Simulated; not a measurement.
Habitual settings against a tight run: Cd (P-1, 2 atoms in the cell)

Self-consistent single point.

```
Cd
1.0
    2.95847     0.00000     0.00000
   -1.47924     2.56211     0.00000
    0.00000     0.00000     5.88593
Cd
2
Direct
  0.33898   0.66505   0.25263
  0.66102   0.33495   0.74737
```

Method: PBE (plane waves, PAW).

Base settings: basis.ecutwfc = 30.9 Ry; kpoints.mp_grid.grid = 13 13 6; hamiltonian.xc = pbe; hamiltonian.pseudopotentials = {kind: paw} (the program's default PAW files); scf.occupations.method = cold; scf.occupations.width = 0.02 Ry.

Tight run (finer mesh or higher cutoff; not a proven limit): basis.ecutwfc: 30.9 Ry → 43.4 Ry; kpoints.mp_grid.grid: 13 13 6 → 18 18 9; scf.convergence.dr2_threshold: default (1e-07 eV) → 1e-09 eV. It gave Fermi level (on the code's own zero) 14.03 eV; pressure 1.94 GPa; largest force (vector length) 0.046 eV/Å.

Quick runs, as changes from the base:
- A: the base itself
- B: basis.ecutwfc: 30.9 Ry → 21.7 Ry; kpoints.mp_grid.grid: 13 13 6 → 4 4 4
- C: basis.ecutwfc: 30.9 Ry → 24.6 Ry; kpoints.mp_grid.grid: 13 13 6 → 2 2 2; scf.occupations.method: cold → gaussian; scf.occupations.width: 0.02 Ry → 0.0147 Ry; kpoints.mp_grid.shift: default → 0.5 0.5 0.5
- D: basis.ecutwfc: 30.9 Ry → 18.4 Ry; kpoints.mp_grid.grid: 13 13 6 → 3 3 3; kpoints.mp_grid.shift: default → 0.5 0.5 0.5
- E: basis.ecutwfc: 30.9 Ry → 15.4 Ry; kpoints.mp_grid.grid: 13 13 6 → 2 2 2; hamiltonian.xc: pbe → lda; scf.occupations.method: cold → gaussian; scf.occupations.width: 0.02 Ry → 0.0147 Ry [LDA (PW92)]
- F: basis.ecutwfc: 30.9 Ry → 15.4 Ry; kpoints.mp_grid.grid: 13 13 6 → 4 4 4; scf.occupations.method: cold → methfessel_paxton; scf.occupations.width: 0.02 Ry → 0.0147 Ry

Energies are extrapolated to zero smearing width, which holds to low order in the width alone.

Dashes: energy of E, another energy zero.

† marks runs with another functional, U, potentials or spin treatment: their distance from the tight run is not a convergence error alone.

The count of work is k-points × plane waves × bands × iterations; it is no time. 

Pressures in the table are the program's without its Pulay estimate, at a fixed set of plane waves; the tight run's value above holds the estimate.

The starting cell comes from a database of computed structures (which also holds hypothetical and non-ambient phases and stackings), without a prior relaxation at this level. Its atoms were displaced at random from the sites of space group no. 194.

```csv
run,energy less tight (meV/atom),pressure less tight (GPa),largest miss in a force vector (eV/Å),count of work / tight
A,4.2,-0.01,0.003,0.13
B,101.5,-13.25,0.012,0.0063
C,-388.6,-1.41,0.056,0.00089
D,1603.3,-84.49,0.067,0.0024
E†,–,-375.00,0.081,0.0010
F,8993.5,-359.41,0.017,0.0047
```

Among the runs at the tight run's level, the energy misses run from 4.2 to 8993.5 meV/atom.

Keys are those of the program.
